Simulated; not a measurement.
WTe₂ (P6₃/mmc, No. 194; start mp-1019322; another space group than a measured phase of this formula), treated with PBEsol (plane waves, PAW).

Settings: plane-wave cutoff 520 eV, 12×12×4 k mesh (along the axes of the cell as run), Fermi–Dirac smearing 0.01 eV, no spin polarisation, scalar-relativistic PAW data made under PBE.

Cell (relaxed with PBE-D3(BJ)):

```xyz
6
Lattice="3.5001 0.0000 0.0000 -1.7500 3.0312 0.0000 0.0000 0.0000 13.7362" Properties=species:S:1:pos:R:3 pbc="T T T"
Te     0.0000     2.0208    12.1275
Te     1.7500     1.0104     1.6086
Te     1.7500     1.0104     5.2594
Te     0.0000     2.0208     8.4767
W      0.0000     2.0208     3.4340
W      1.7500     1.0104    10.3021
```

Q: Predict the band gap, smallest direct gap on the k points sampled and direct gap at Γ.

A: 
* **band gap**: 0.67 eV
* **smallest direct gap on the k points sampled**: 1.06 eV
* **direct gap at Γ**: 2.96 eV

Note: cell and atoms aren't relaxed at this level (pressure -0.7 GPa); the layer spacing is that of PBE-D3(BJ), which includes dispersion.

Spin–orbit coupling is not included; with these elements it can move the gap by several tenths of an eV or more.

The result took very roughly 40 core-seconds.

A start named mp-… is a Materials Project structure, which can be a computed phase never made.
